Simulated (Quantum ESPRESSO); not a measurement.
Input and output of a self-consistent single point for YPt₂ (P1, 6 atoms in the cell) (Quantum ESPRESSO).

Method of the run: PBEsol, GBRV 1.5 ultrasoft (PBESOL) pseudopotentials (plane waves; Quantum ESPRESSO).

The change in words: atoms moved at random. Reference geometry:
```
CELL_PARAMETERS angstrom
      0.00000     3.82539     3.82539
      3.82539     0.00000     3.82539
      3.82539     3.82539     0.00000
ATOMIC_POSITIONS crystal
  Y  0.50000 0.50000 0.50000
  Y  0.75000 0.75000 0.75000
  Pt 0.62500 0.12500 0.12500
  Pt 0.12500 0.12500 0.62500
  Pt 0.12500 0.62500 0.12500
  Pt 0.12500 0.12500 0.12500
```

Reference input (self-consistent single point, DFT, PBEsol, plane waves, GBRV 1.5 ultrasoft (PBESOL) pseudopotentials): ecutwfc = 40 Ry; ecutrho = 320 Ry; occupations = smearing; smearing = gaussian; degauss = 0.0073499 Ry; potentials = {Y: y_pbesol_v1.4.uspp.F.UPF, Pt: pt_pbesol_v1.4.uspp.F.UPF}; K_POINTS = automatic 6 6 6 0 0 0; conv_thr = 1e-10 Ry. This run's input differs from it in these lines:

```diff
@@ -25,8 +25,8 @@
 ATOMIC_POSITIONS {crystal}
-Y     0.500000000    0.500000000    0.500000000
-Y     0.750000000    0.750000000    0.750000000
-Pt    0.625000000    0.125000000    0.125000000
-Pt    0.125000000    0.125000000    0.625000000
-Pt    0.125000000    0.625000000    0.125000000
-Pt    0.125000000    0.125000000    0.125000000
+Y     0.483766000    0.496297000    0.497613000
+Y     0.742451000    0.756438000    0.749667000
+Pt    0.634393000    0.132280000    0.114859000
+Pt    0.124511000    0.120858000    0.632935000
+Pt    0.120699000    0.623828000    0.138426000
+Pt    0.144180000    0.120298000    0.116500000
 K_POINTS {automatic}
```

Output, abridged:

```
     Self-consistent Calculation

     iteration #  1     ecut=    40.00 Ry     beta= 0.70

     negative rho (up, down):  6.567E-01 0.000E+00

     total energy              =   -1020.95615691 Ry
     estimated scf accuracy    <      10.81819262 Ry

     iteration #  2     ecut=    40.00 Ry     beta= 0.70

     negative rho (up, down):  6.909E-01 0.000E+00

     total energy              =   -1026.73364236 Ry
     estimated scf accuracy    <      23.05908561 Ry

     iteration #  3     ecut=    40.00 Ry     beta= 0.70

     negative rho (up, down):  6.903E-01 0.000E+00

     total energy              =   -1028.16086897 Ry
     estimated scf accuracy    <       3.02663924 Ry

   [... 11 blocks of this kind left out ...]

     iteration # 15     ecut=    40.00 Ry     beta= 0.70

     negative rho (up, down):  6.903E-01 0.000E+00

     total energy              =   -1028.00143704 Ry
     estimated scf accuracy    <          1.4E-10 Ry

     iteration # 16     ecut=    40.00 Ry     beta= 0.70

     negative rho (up, down):  6.903E-01 0.000E+00
     End of self-consistent calculation

     Number of k-points >= 100: set verbosity='high' to print the bands.

     the Fermi energy is    17.9274 ev

!    total energy              =   -1028.00143704 Ry
     estimated scf accuracy    <          9.5E-11 Ry
     smearing contrib. (-TS)   =      -0.00071454 Ry
     internal energy E=F+TS    =   -1028.00072250 Ry

     convergence has been achieved in  16 iterations

     negative rho (up, down):  6.903E-01 0.000E+00

     Forces acting on atoms (cartesian axes, Ry/au):

     atom    1 type  1   force =     0.00678743    0.01220197    0.01653837
     atom    2 type  1   force =    -0.00727327    0.00001069   -0.00522494
     atom    3 type  2   force =     0.02316933    0.00435538   -0.01585354
     atom    4 type  2   force =    -0.03164852   -0.01045270    0.01482339
   [... lines left out ...]
     Total force =     0.056642     Total SCF correction =     0.000022
   [... lines left out ...]

     negative rho (up, down):  6.903E-01 0.000E+00
          total   stress  (Ry/bohr**3)                   (kbar)     P=      -41.37
  -0.00028129  -0.00002924  -0.00003476          -41.38       -4.30       -5.11
  -0.00002924  -0.00028290  -0.00001506           -4.30      -41.62       -2.22
  -0.00003476  -0.00001506  -0.00027939           -5.11       -2.22      -41.10

   JOB DONE.
```

The run converged in 16 iterations. Against the reference run the free energy rises by 14.2 meV/atom, the pressure goes from -4.66 to -4.14 GPa and the largest force goes from 0.000 to 0.938 eV/Å.

The starting cell comes from a database of computed structures (which also holds hypothetical and non-ambient phases and stackings), without a prior relaxation at this level. For this run, on top of that: atoms moved at random. Spin polarisation is off. With a pressure of about -4 GPa the cell is away from its equilibrium volume at this level.

Cost on one core of a shared machine: roughly 6 min.
